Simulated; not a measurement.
# Energy of Nb2O5 (space group No. 12) less that of Nb2O5 (space group No. 15), by level of theory

The No. 12 phase is the small C2/m cell with one formula unit (seven atoms) per primitive cell, as in R-Nb2O5, not the larger C2/m cell of N-Nb2O5. No measured value is used here.

```json
[
 {"level (code)": "LDA", "value (meV/atom)": "22"},
 {"level (code)": "PBEsol", "value (meV/atom)": "5"},
 {"level (code)": "PBE-D4", "value (meV/atom)": "12"},
 {"level (code)": "r²SCAN", "value (meV/atom)": "8"},
 {"level (code)": "r²SCAN-D4", "value (meV/atom)": "19"}
]
```

LDA, PBEsol, PBE-D4, r²SCAN, r²SCAN-D4: the relaxation could not lower the start's symmetry, so the cell can be a saddle point above a distorted one. Each level is taken at its own relaxed cell. The program's density-functional and Hartree–Fock values are scalar-relativistic unless marked +SOC, with PAW data made under PBE.

The program is a code for electronic structure.
